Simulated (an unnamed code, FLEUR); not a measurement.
An unnamed-code input for a self-consistent single point of SiC (P6_3mc, 8 atoms in the cell) (DFT, PBE, plane waves, PAW files):

Unnamed-code input:
```yaml
crystal:
  lattice:
    - [3.028141, 0.000000, 0.000000]
    - [-1.514071, 2.622447, 0.000000]
    - [0.000000, 0.000000, 9.913358]
  atoms:
    - { symbol: Si, position: [0.000000, 0.000000, 0.000000] }
    - { symbol: Si, position: [0.000000, 0.000000, 0.500000] }
    - { symbol: Si, position: [0.666667, 0.333333, 0.750180] }
    - { symbol: Si, position: [0.333333, 0.666667, 0.250180] }
    - { symbol: C, position: [0.000000, 0.000000, 0.812160] }
    - { symbol: C, position: [0.000000, 0.000000, 0.312160] }
    - { symbol: C, position: [0.666667, 0.333333, 0.563290] }
    - { symbol: C, position: [0.333333, 0.666667, 0.063290] }
kpoints:
  mp_grid:
    grid: [12, 12, 4]
hamiltonian:
  xc: pbe
  pseudopotentials:
    paw: { folder: ./paw }
    kind: paw
scf:
  occupations:
    method: gaussian
    width: 0.0147 Ry
output:
  forces: true
  eigenvalues: true
  stress: true
```

### Question
Translate this input to FLEUR.

### Answer
This is the input that was run; spellings and numerical settings could be chosen otherwise. It asks for the forces but not for the stress, which is left out of the translation.

Input of the input generator:

```
scf SiC
&input film=f /
1.0000000000 0.0000000840 0.0000000000
-0.5000000727 0.8660253618 0.0000000000
0.0000000000 0.0000000000 3.2737438782
5.7223571216
1.0 1.0 1.0

8
14 0.0000000000 0.0000000000 0.0000000000
14 0.0000000000 0.0000000000 0.5000000000
14 0.6666666667 0.3333333333 0.7501800000
14 0.3333333333 0.6666666667 0.2501800000
6 0.0000000000 0.0000000000 0.8121600000
6 0.0000000000 0.0000000000 0.3121600000
6 0.6666666667 0.3333333333 0.5632900000
6 0.3333333333 0.6666666667 0.0632900000

&comp jspins=1 /
&kpt div1=12 div2=12 div3=4 gamma=t /
&end /
```

```xml
<?xml version="1.0" encoding="UTF-8" standalone="no"?>
<fleurInput fleurInputVersion="0.39">
   <comment>
      scf SiC                                                                                             
   </comment>
   <calculationSetup>
      <cutoffs Kmax="4.6" Gmax="18.4" GmaxXC="18.4" numbands="0"/>
      <scfLoop itmax="100" minDistance="0.00001" maxIterBroyd="99" imix="Anderson" alpha="0.05" precondParam="0.0" spinf="2.0"/>
      <coreElectrons ctail="T" frcor="F" kcrel="0" coretail_lmax="0"/>
      <xcFunctional name="pbe" relativisticCorrections="F"/>
      <magnetism jspins="1"/>
      <soc l_soc="F" theta="0.0" phi="0.0" spav="F"/>
      <expertModes spex="0" secvar="F"/>
      <geometryOptimization l_f="T" forcealpha="1.0" forcemix="BFGS" epsdisp="0.00001" epsforce="0.00001"/>
      <ldaU l_linMix="F" mixParam="0.05" spinf="1.0"/>
   </calculationSetup>
   <cell>
      <bzIntegration valenceElectrons="32.0" mode="gauss" fermiSmearingEnergy="0.00734986">
         <kPointListSelection listName="default-1"/>
         <!-- k-points included here -->
         <xi:include xmlns:xi="http://www.w3.org/2001/XInclude" href="kpts.xml"> </xi:include>
      </bzIntegration>
      <!-- symmetry operations included here -->
      <xi:include xmlns:xi="http://www.w3.org/2001/XInclude" href="sym.xml"> </xi:include>
      <bulkLattice scale="1.0">
         <bravaisMatrix>
            <row-1>    5.7223571216000000     0.0000004806779982     0.0000000000000000</row-1>
            <row-2>   -2.8611789768153630     4.9557063965824470     0.0000000000000000</row-2>
            <row-3>    0.0000000000000000     0.0000000000000000    18.7335315957121722</row-3>
         </bravaisMatrix>
      </bulkLattice>
   </cell>
   <atomSpecies>
      <species name="Silicon (Si)" element="Si" atomicNumber="14">
         <mtSphere radius="1.75" gridPoints="605" logIncrement="0.019"/>
         <atomicCutoffs lmax="8" lnonsphr="6"/>
         <electronConfig flipSpins="F">
            <coreConfig>(1s1/2) (2s1/2) (2p1/2) (2p3/2)</coreConfig>
            <valenceConfig>(3s1/2) (3p1/2) (3p3/2)</valenceConfig>
            <stateOccupation state="(3p1/2)" spinUp="0.3333333333333" spinDown="0.3333333333333"/>
            <stateOccupation state="(3p3/2)" spinUp="0.6666666666667" spinDown="0.6666666666667"/>
         </electronConfig>
         <energyParameters s="3" p="3" d="3" f="4"/>
      </species>
      <species name="Carbon (C)" element="C" atomicNumber="6">
         <mtSphere radius="1.51" gridPoints="523" logIncrement="0.02"/>
         <atomicCutoffs lmax="6" lnonsphr="4"/>
         <electronConfig flipSpins="F">
            <coreConfig>(1s1/2)</coreConfig>
            <valenceConfig>(2s1/2) (2p1/2) (2p3/2)</valenceConfig>
            <stateOccupation state="(2p1/2)" spinUp="0.3333333333333" spinDown="0.3333333333333"/>
            <stateOccupation state="(2p3/2)" spinUp="0.6666666666667" spinDown="0.6666666666667"/>
         </electronConfig>
         <energyParameters s="2" p="2" d="3" f="4"/>
      </species>
   </atomSpecies>
   <atomGroups>
      <atomGroup species="Silicon (Si)">
         <relPos label="                   1">.0000000000 .0000000000 .0000000000</relPos>
         <relPos label="                   2">.0000000000 .0000000000 1.000/2.000</relPos>
         <force calculate="T" relaxXYZ="TTT"/>
      </atomGroup>
      <atomGroup species="Silicon (Si)">
         <relPos label="                   3">-1.000/3.000 1.000/3.000 -.2498200000</relPos>
         <relPos label="                   4">1.000/3.000 -1.000/3.000 .2501800000</relPos>
         <force calculate="T" relaxXYZ="TTT"/>
      </atomGroup>
      <atomGroup species="Carbon (C)">
         <relPos label="                   5">.0000000000 .0000000000 -.1878400000</relPos>
         <relPos label="                   6">.0000000000 .0000000000 .3121600000</relPos>
         <force calculate="T" relaxXYZ="TTT"/>
      </atomGroup>
      <atomGroup species="Carbon (C)">
         <relPos label="                   7">-1.000/3.000 1.000/3.000 -.4367100000</relPos>
         <relPos label="                   8">1.000/3.000 -1.000/3.000 .0632900000</relPos>
         <force calculate="T" relaxXYZ="TTT"/>
      </atomGroup>
   </atomGroups>
   <output dos="F" band="F" slice="F">
      <checks vchk="F" cdinf="F"/>
      <bandDOS minEnergy="-.5*Htr" maxEnergy="0.5*Htr" sigma="0.015" storeEVData="T"/>
      <vacuumDOS vacdos="F" integ="F" star="F" nstars="0" locx1="0.0" locy1="0.0" locx2="0.0" locy2="0.0" nstm="0" tworkf="0.0"/>
      <unfoldingBand unfoldBand="F" supercellX="1" supercellY="1" supercellZ="1"/>
      <plotting iplot="0" polar="F">
         <plot TwoD="T" vec1="  1.0  0.0  0.0" vec2="  0.0  1.0  0.0" vec3="  0.0  0.0  1.0" zero="  0.0  0.0  0.0" file="plot"/>
      </plotting>
      <chargeDensitySlicing numkpt="0" minEigenval="0.0" maxEigenval="0.0" nnne="0" pallst="F"/>
      <specialOutput eonly="F"/>
      <magneticCircularDichroism mcd="F" energyLo="-10.0" energyUp="0.0"/>
   </output>
  <!-- We include the file relax.xml here to enable relaxations (see documentation) -->
  <xi:include xmlns:xi="http://www.w3.org/2001/XInclude" href="relax.xml"> <xi:fallback/> </xi:include>
</fleurInput>
```

Basis, cutoffs, solver keys and any potentials are the target program's own. This input uses DFT, PBE, all-electron FLAPW (FLEUR), scalar-relativistic valence. The width in Ry is rounded to four decimals.

The starting cell was generated: these elements placed on a structure prototype, without a prior relaxation; it need not be a known phase or ordering of this composition. Its lattice was rescaled by a random factor within 2.5 % of one.
